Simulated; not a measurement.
Starting structure for a constructed model of the (100) surface of rock-salt TaC, top plane replaced by CrO (bottom of the slab: a bare face, its two planes held).

```xyz
12
Lattice="3.1647 0.0000 0.0000 0.0000 3.1647 0.0000 0.0000 0.0000 27.0000" Properties=species:S:1:pos:R:3 pbc="T T T"
C      0.0000     0.0000     8.0285
Ta     1.5824     1.5824     8.0285
C      1.5824     1.5824    10.2663
Ta     0.0000     0.0000    10.2663
C      0.0000     0.0000    12.5041
Ta     1.5824     1.5824    12.5041
C      1.5824     1.5824    14.7419
Ta     0.0000     0.0000    14.7419
C      0.0000     0.0000    16.9797
Ta     1.5824     1.5824    16.9797
O      1.5824     1.5824    18.9715
Cr     0.0000     0.0000    18.9715
```

All values below come from PBE (plane waves to 420 eV, PAW).

Set-up: 12 atoms, 10.9 Å thick at the start; mesh 12x12x1; 0.1 eV smearing; dipole correction on; 4 atoms held, the rest relaxed; start symmetry kept, larger cells not searched; spin-polarised, no spin-orbit, no U. Held atoms (counted from 1): 1, 2, 3, 4.

Which atoms move most when this structure relaxes, how far, and what energy is gained?

the energy falls by 0.26 eV. The run ends with a moment of 3.6 μB a cell. It is one candidate, not shown to be the stable structure of the face. Moves over a fifth of the largest (Å, atoms counted from 1):

| atom | Δx | Δy | Δz |
|---|---|---|---|
| O11 | 0.00 | 0.00 | 0.19 |
| Cr12 | 0.00 | 0.00 | 0.11 |
| Ta10 | 0.00 | 0.00 | -0.06 |

Path of the relaxation:

| step | E − E_final (eV) | largest force component (eV/Å) |
|---|---|---|
| 1 | 0.258 | 2.508 |
| 2 | 0.073 | 1.169 |
| 3 | 0.020 | 0.567 |
| 4 | 0.001 | 0.054 |
| 5 | 0.000 | 0.018 |
